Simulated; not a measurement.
## SrCo2Ge2 under a change: biaxial strain +2.25 %, plane normal [001], relaxed out of plane

Base system: SrCo2Ge2 (space group I4/mmm, No. 139; a = 3.973 Å, c = 10.704 Å; non-magnetic; a cell from a computed database, its experimental status unchecked). Axes: x, y, z lie along a, b, c of the conventional cell.

Perturbation: tensile biaxial strain of 2.25 % in the plane normal to [001], as in epitaxy on a mismatched substrate; the out-of-plane cell vector and the atoms relax.

All numbers come from PBEsol, PAW, 420 eV (spin-orbit coupling left out). Settings: 16×16×16 k-points, 0.05 eV Fermi–Dirac smearing.

- Shortest interatomic distance: 2.333 Å (base 2.314 Å)
- Energy relative to the base (free energy F): +8.6 meV/atom
- Pressure (mean of the normal stresses, compression positive): -2.3 GPa (base 0.0 GPa)
- Band gap: zero (base zero)
- Out-of-plane strain: -2.55 % (rough)

Final structure (turned so that z lies along the plane normal):

```yaml
crystal:
  lattice:
    - [4.06267, 0.00000, 0.00000]
    - [0.00000, 4.06267, 0.00000]
    - [2.03134, -2.03134, 5.21595]
  atoms:
    - { symbol: Sr, position: [0.00000, 0.00000, 0.00000] }
    - { symbol: Co, position: [0.25000, 0.25000, 0.50000] }
    - { symbol: Co, position: [0.75000, 0.75000, 0.50000] }
    - { symbol: Ge, position: [0.36004, 0.63996, 0.27992] }
    - { symbol: Ge, position: [0.63996, 0.36004, 0.72008] }
```

Without a gap, meshes like the base's 16×16×16 leave anisotropic stresses uncertain by several tenths of a GPa, and small strain energies with them. Whether these cells are dynamically stable was not tested. Starting moments died away, wholly or in part, for the base; another magnetic solution may exist. The final runs are not spin-polarised. SrCo2Ge2 has a high density of states at the Fermi level and may be magnetic at this level.
